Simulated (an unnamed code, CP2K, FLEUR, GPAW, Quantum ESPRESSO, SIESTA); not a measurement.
**Code comparison for a sheet of PtS2 (3 atoms in the cell)**

Self-consistent single point.

```yaml
crystal:
  lattice:
    - [3.43474, 0.00000, 0.00000]
    - [-1.71737, 2.97457, 0.00000]
    - [0.00000, 0.00000, 16.79262]
  atoms:
    - { symbol: Pt, position: [0.98364, 0.99940, 0.49985] }
    - { symbol: S, position: [0.33761, 0.65825, 0.58182] }
    - { symbol: S, position: [0.67876, 0.34236, 0.41833] }
```

All programs got the same cell, k-point mesh and kind of occupations (in the unnamed code's words: kpoints.mp_grid.grid = 8 8 1; scf.occupations.method = gaussian; scf.occupations.width = 0.02 Ry); potentials, basis and cutoffs are each program's usual ones.

```json
[
 {"code": "GPAW", "model": "PBE, GPAW PAW datasets PBE (gpaw-data 1.0.1)", "largest force (eV/Å)": "1.335", "gap on the mesh (eV)": "–", "k-points": "34", "cutoff": "600 eV"},
 {"code": "Quantum ESPRESSO", "model": "PBE, SSSP 1.1.2 efficiency (PBE) pseudopotentials", "largest force (eV/Å)": "1.335", "gap on the mesh (eV)": "1.350", "k-points": "34", "cutoff": "40 Ry"},
 {"code": "SIESTA", "model": "GGA PBE, numerical atomic orbitals DZP, PseudoDojo PBE standard norm-conserving potentials (rewritten from UPF to PSML)", "largest force (eV/Å)": "1.406", "gap on the mesh (eV)": "1.277", "k-points": "37", "cutoff": "grid 300 Ry"},
 {"code": "CP2K", "model": "PBE, GPW, DZVP-MOLOPT-SR-GTH basis, GTH-PBE potentials (GTH_POTENTIALS)", "largest force (eV/Å)": "1.399", "gap on the mesh (eV)": "1.410", "k-points": "34", "cutoff": "grid 500 Ry"},
 {"code": "unnamed code", "model": "PBE, default PAW files", "largest force (eV/Å)": "1.336", "gap on the mesh (eV)": "1.354", "k-points": "34", "cutoff": "default"},
 {"code": "FLEUR", "model": "PBE, all-electron FLAPW (FLEUR, film geometry), scalar-relativistic valence", "largest force (eV/Å)": "1.347", "gap on the mesh (eV)": "1.352", "k-points": "34", "cutoff": "Kmax 4.1 1/bohr"}
]
```

Size of the force on each atom (eV/Å): Sizes of forces hide their directions.

```tsv
code	Pt1	S2	S3
GPAW	1.335	0.996	0.951
Quantum ESPRESSO	1.335	1.030	0.984
SIESTA	1.406	0.811	0.780
CP2K	1.399	1.020	0.975
unnamed code	1.336	1.022	0.977
FLEUR	1.347	1.020	0.975
```

A dash marks a value that a program does not give, or that is left out as unsure.

No gap is tabulated for GPAW: it is not read from that output, or partly filled or unconverged empty levels leave it unsure.

Gaps are read on the mesh.

The spread over the programs that give each value: largest force within 0.071 eV/Å; gap on the mesh within 0.133 eV.

The starting cell was generated: these elements placed on a structure prototype, without a prior relaxation; it need not be a known phase or ordering of this composition. Its atoms were displaced at random. On the unnamed code's run: Spin-orbit coupling is off. In the base run, forces exceed 1 eV/Å.

Q: Why do the programs differ, and what cannot be compared?

A: Differences of this kind can come from the potentials, where these differ, and from what each basis and cutoff leave unconverged. The valence holds different numbers of electrons (GPAW 28, Quantum ESPRESSO 28, SIESTA 30, CP2K 30, the unnamed code 30, FLEUR 28). The zero of total energies and Fermi levels follows the potentials and each program's conventions, so they are not compared here. SIESTA and CP2K use small atom-centred bases, whose incompleteness enters pressures, forces and empty levels differently from a plane-wave cutoff. FLEUR treats all electrons, but the usual bases taken here (sphere radii, linearisation, local orbitals, empty states) were not tested for convergence, so the values are no reference for the others. The smearing width is practically the same in the unnamed code (0.02 Ry) as in the others (0.272 eV), so it does not explain the differences. The programs reduce the same mesh by symmetry to different extents, which changes the work and not the result. In the force vectors, SIESTA (by 0.401) lies more than 0.08 eV/Å from the median of the plane-wave programs.

Left out of this page: ABINIT (stopped by limits of time or memory).

Keys are those of the unnamed code.
